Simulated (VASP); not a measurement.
## TlCl: stress against strain

TlCl (CsCl type, Pm-3m, 26.742 Å³/atom and stress up to 0.03 GPa in the relaxed cell, cube axes along x, y and z) under a strain ε along a cube axis (axis z), the other axes held. PBEsol in VASP (plane waves, PAW), 480 eV, 8×8×8 Γ-centred mesh, Gaussian smearing 0.05 eV; ions are relaxed, or left where forces stay under 0.02 eV/Å, within the symmetry of each cell. Against the start cell, which lies near the measured one, the relaxed cell differs by -5.5 % in volume; the values below rest on it. Stress is positive for a compressed cell.

Here s stands for strain and y for stress zz.

| strain (%) | stress zz (GPa) |
|---|---|
| -1.50 | 0.72 |
| -1.00 | 0.46 |
| -0.50 | 0.21 |
| 0.00 | -0.03 |
| 0.50 | -0.26 |
| 1.00 | -0.50 |
| 1.50 | -0.72 |
| 3.00 | ? |

### Question
Fit y against s with a straight line, and predict the withheld value at s = 3.00.

### Answer
Means: s 0, y -0.017. About the means, the sum of products is -3.3550 and the sum of squares of s is 7.0000; the slope is their ratio. Least squares gives y = -0.017 - 0.4793·s. Residuals (row less fit): 0.018, -0.002, -0.013, -0.013, -0.003, -0.004, 0.016; standard error 0.014 (degrees of freedom: 5). The slope gives the elastic constant C11 = 47.9 ± 0.5 GPa (± standard error of the fit, which holds the terms cut off). At the withheld row, y = -0.017 - 0.4793 × 3.0 = -1.455 GPa. The calculation gives -1.38 GPa, 0.075 GPa above the prediction (3.6 % of the range of y in the table). The row lies outside the fitted rows, so this is an extrapolation. From the scatter of the fitted rows alone, a prediction at this place has a standard error of 0.021 GPa, so the miss is 3.6 times that.

A polynomial of degree 2 through the 12 other runs of the series gives -1.37 there, so most of the miss is curvature that the fit leaves out. The primitive cell can neither tilt nor turn polar against its symmetry, as such crystals can under strain. Spin-orbit coupling is left out, which can shift these values for the heavy elements here. Rows are the converged runs of the series near zero and its far end, less any whose ions stayed unrelaxed beside relaxed ones; series whose fitted rows scatter by over a few per cent of the range, as at a crossing or softening among them, aren't shown in this form. Most that stay on the fit to the last digits aren't either.
